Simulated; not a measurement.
A structure of (Ru,Rh) alloy cell RhRu7 (hexagonal close-packed start) off equilibrium:

```xyz
16
Lattice="0.0003 -4.7377 -4.3209 -0.0003 4.7377 -4.3209 5.4687 -0.0004 4.3209" Properties=species:S:1:pos:R:3 pbc="T T T"
Ru     1.3724    -0.7837    -3.2407
Ru     5.4699     1.5884     1.0802
Rh     5.4861    -3.1598     1.0802
Rh     4.1023    -0.7935     1.0802
Ru     2.7146     1.5738    -3.2407
Ru     2.7385    -3.1558    -3.2407
Ru     1.3792     3.9413    -3.2407
Ru     4.0857    -0.7884    -3.2407
Ru     2.7220    -1.5860    -1.1164
Ru     1.3838     0.7811    -1.1126
Ru     1.3838     0.7811    -5.3688
Ru     0.0111     3.1632    -5.3395
Ru     4.0833     0.7979    -1.0834
Ru     4.0836    -3.9398    -1.0771
Ru     2.7216     3.1516    -1.0441
Ru     0.0115    -1.5745    -5.4628
```

Method: r2SCAN (plane waves to 500 eV, PAW). Scalar-relativistic, without spin–orbit coupling; the runs are not spin-polarised. Its k-point mesh 6×6×6, Fermi–Dirac width 0.05 eV.

What forces act on the atoms (eV/Å, in the order given), and what is the pressure?


```json
[
 {"atom": "Ru1", "Fx": "-0.031", "Fy": "-0.148", "Fz": "0.000"},
 {"atom": "Ru2", "Fx": "-0.015", "Fy": "-0.159", "Fz": "0.000"},
 {"atom": "Rh3", "Fx": "-0.143", "Fy": "0.006", "Fz": "0.000"},
 {"atom": "Rh4", "Fx": "-0.041", "Fy": "0.072", "Fz": "0.000"},
 {"atom": "Ru5", "Fx": "0.188", "Fy": "0.132", "Fz": "0.000"},
 {"atom": "Ru6", "Fx": "-0.076", "Fy": "-0.132", "Fz": "0.000"},
 {"atom": "Ru7", "Fx": "-0.049", "Fy": "0.091", "Fz": "0.000"},
 {"atom": "Ru8", "Fx": "0.168", "Fy": "0.070", "Fz": "0.000"},
 {"atom": "Ru9", "Fx": "0.104", "Fy": "0.005", "Fz": "0.301"},
 {"atom": "Ru10", "Fx": "-0.160", "Fy": "0.067", "Fz": "0.280"},
 {"atom": "Ru11", "Fx": "-0.160", "Fy": "0.067", "Fz": "-0.280"},
 {"atom": "Ru12", "Fx": "-0.117", "Fy": "0.012", "Fz": "-0.438"},
 {"atom": "Ru13", "Fx": "0.173", "Fy": "-0.051", "Fz": "0.022"},
 {"atom": "Ru14", "Fx": "0.173", "Fy": "-0.051", "Fz": "-0.022"},
 {"atom": "Ru15", "Fx": "0.104", "Fy": "0.005", "Fz": "-0.301"},
 {"atom": "Ru16", "Fx": "-0.117", "Fy": "0.012", "Fz": "0.438"}
]
```

Pressure: -10.37 GPa.
